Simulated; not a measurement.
We consider MoSi2 (P6₂22, No. 180, 9 atoms in the cell; start mp-8938; a measured phase of this formula has another space group), described by PBE0 (plane waves, PAW).

Numerical settings: plane-wave cutoff 460 eV, 6×6×4 k mesh (along the axes of the cell as run), Fermi–Dirac smearing 0.01 eV, no spin polarisation, scalar-relativistic PAW data made under PBE.

Cell (relaxed with PBEsol):

```xyz
9
Lattice="4.5746 0.0000 0.0000 -2.2873 3.9617 0.0000 0.0000 0.0000 6.5669" Properties=species:S:1:pos:R:3 pbc="T T T"
Si    -1.1608     3.3113     5.4724
Si     1.1265     0.6504     1.0945
Si     0.0000     1.3008     3.2834
Si     3.4481     0.6504     5.4724
Si     1.1608     3.3113     1.0945
Si     2.2873     2.6609     3.2834
Mo     2.2873     0.0000     3.2834
Mo     1.1436     1.9809     5.4724
Mo    -1.1436     1.9809     1.0945
```

**Question.** Give the computed band gap, smallest direct gap on the k points sampled and Γ–Γ gap.

**Answer.** 
- band gap: 1.15 eV (on the SCF k mesh)
- smallest direct gap on the k points sampled: 1.77 eV
- Γ–Γ gap: 4.51 eV

Note: cell and atoms aren't relaxed at this level (largest force component 0.06 eV/Å, pressure -1.2 GPa).

Spin–orbit coupling is not included.

The computed numbers hold no vibrational or temperature effects.

Cost on a shared machine: roughly 3 core-minutes.

A start named mp-… is a Materials Project structure, which need not be a measured phase.

The program is a quantum-chemistry and plane-wave code.
